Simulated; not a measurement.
# GaN: tensor shear ε_yz = −2.06 %

The reference is GaN in the wurtzite structure (space group P6_3mc, No. 186; a = 3.2186 Å, c = 5.2435 Å). Axes: x lies along a and z along c of the hexagonal cell.

Now apply this change: a pure shear with ε_yz = ε_zy = -0.0206, atoms relaxed at fixed cell.

Method: PBE (PAW, scalar-relativistic without spin-orbit coupling), earlier PAW set. k-mesh 12×12×6 (Γ-centred); smearing 0.05 eV (Fermi–Dirac).

The volume per atom remains 11.76 Å³ and the space group becomes Cm (No. 8) (base: P6_3mc (No. 186)). The shortest interatomic distance drops by 0.008 Å to 1.959 Å and the energy grows by 5.6 meV/atom. The pressure (mean of the normal stresses, compression positive) hardly moves (0.00 GPa against 0.02 GPa) and the band gap drops by 0.11 eV (1.71 eV → 1.60 eV). The gap character stays direct at Γ and the electron mass becomes 0.14 mₑ along z, 0.16 mₑ across (at Γ) (base: 0.14 mₑ along c, 0.16 mₑ across (at Γ)). The valence-band top at Γ (three highest levels, from the VBM) goes from 0.00, 0.00, -0.04 eV to 0.00, -0.10, -0.23 eV and the stress (xx, yy, zz, yz, xz, xy; compression positive) is (0.08, -0.15, 0.14, 3.67, 0.00, 0.00) GPa.

Cost of the whole job for the changed cell (relaxation, final SCF and bands): very roughly 80 core-seconds.

The cells carry an imposed strain or load. Masses are band curvatures over ±0.01 Å⁻¹ around the edge. Stability against distortions was not tested. Labels are those of the standard path for the cell's own space group.
